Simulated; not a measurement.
A computed series for Be: alloy series

The parent structure is Be in the hcp (Mg type) structure (space group P6_3/mmc, No. 194; a = 2.264 Å, c = 3.564 Å).

The other end (x = 1) is Li in the hcp (Mg type) structure (space group P6_3/mmc, No. 194; a model cell): 21.00 Å³/atom, gap zero; this end may not be an ambient phase.

Li replaces a fraction x of Be; each row is one arrangement (x, atoms in the cell, starting space group or random), fully relaxed.

Calculations: r2SCAN/PAW, without spin-orbit coupling.

Notes on the quantities. deviation of the volume from the linear: Vegard-type) interpolation; mixing energy: to 0.01 eV only: unlike meshes or grids.

```tsv
case	deviation of the volume from the linear	density	shortest interatomic distance	mixing energy
base	–	1.89 g/cm³	4.176 bohr	–
x(Li) = 0.25, 8 atoms, P2_1/m	-17.5 %	1.53 g/cm³	4.150 bohr	+0.14 eV/atom
x(Li) = 0.375, 8 atoms, P3m1	(withheld)	1.35 g/cm³	4.245 bohr	+0.21 eV/atom
x(Li) = 0.375, 8 atoms, Amm2	-20.4 %	1.34 g/cm³	(withheld)	+0.26 eV/atom
x(Li) = 0.667, 6 atoms, Cmcm	-17.5 %	0.92 g/cm³	4.177 bohr	+0.21 eV/atom
```

Task: Some entries are withheld; estimate them.

Result: 
- x(Li) = 0.375, 8 atoms, P3m1, deviation of the volume from the linear: -20.9 %
- x(Li) = 0.375, 8 atoms, Amm2, shortest interatomic distance: 4.208 bohr

Each cell is one ordered arrangement of few atoms, which overstates ordering effects compared with a random alloy. Stability against distortions was not tested. This is not the structure that Li has at room temperature and ambient pressure.
